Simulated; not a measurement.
## A computed series for SiO2: pressure series

The reference is SiO2 (space group P4_32_12, No. 96; a = 5.0302 Å, c = 7.0128 Å).

Cell and atoms are relaxed at each pressure.

Method: PBEsol, PAW, 420 eV (without spin-orbit coupling).

Two rows of this table had their results exchanged by mistake.

| pressure | volume per atom (Å³) | shortest distance (Å) | band gap |
|---|---|---|---|
| pressure −2 GPa | 17.33 | 1.616 | 5.43 eV |
| pressure −1 GPa | 16.07 | 1.617 | 5.50 eV |
| pressure 0.3 GPa | 14.48 | 1.619 | 5.59 eV |
| pressure 0.7 GPa | 11.77 | 1.617 | 5.79 eV |
| pressure 1.5 GPa | 13.41 | 1.619 | 5.67 eV |
| pressure 3 GPa | 12.53 | 1.619 | 5.73 eV |
| pressure 5 GPa | 14.08 | 1.619 | 5.62 eV |
| pressure 7.5 GPa | 11.13 | 1.615 | 5.82 eV |
| pressure 10 GPa | 10.67 | 1.613 | 5.85 eV |

Question: Which two?

Answer: The rows for pressure 0.7 GPa and pressure 5 GPa: the volume has to fall steadily with pressure, so 14.08 Å³ belongs to pressure 0.7 GPa and 11.77 Å³ to pressure 5 GPa.

Load acts through the strain it causes; cell and atoms are relaxed under it. Stability against distortions was not tested. Competing high-pressure phases were not computed.
